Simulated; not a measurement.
Consider CaF$_{2}$ in the fluorite structure (space group Fm-3m, No. 225).

```yaml
crystal:
  lattice:
    - [0.00000, 2.75548, 2.75548]
    - [2.75548, 0.00000, 2.75548]
    - [2.75548, 2.75548, 0.00000]
  atoms:
    - { symbol: Ca, position: [0.00000, 0.00000, 0.00000] }
    - { symbol: F, position: [0.25000, 0.25000, 0.25000] }
    - { symbol: F, position: [0.75000, 0.75000, 0.75000] }
```

Cartesian axes are those of the cell as printed.

The values are results of PBE (plane waves to 420 eV, PAW, no spin-orbit coupling), not measurements.

Before the change:

| Item | Result |
|---|---|
| Band gap | 7.14 eV |
| Smallest direct gap | 7.39 eV |

Modification: strain tensor (xx, yy, zz, yz, xz, xy) = (−1.62, +1.76, +2.10, −0.31, −1.29, −0.17) %; the atoms relax in the strained cell.

**Question.** How does this affect the band gap and smallest direct gap?

**Answer.** The band gap decreases by 0.28 eV, from 7.14 eV to 6.86 eV; the smallest direct gap decreases by 0.315 eV, from 7.39 eV to 7.08 eV.

No phonon test of stability was made.

The program is a code for electronic structure.
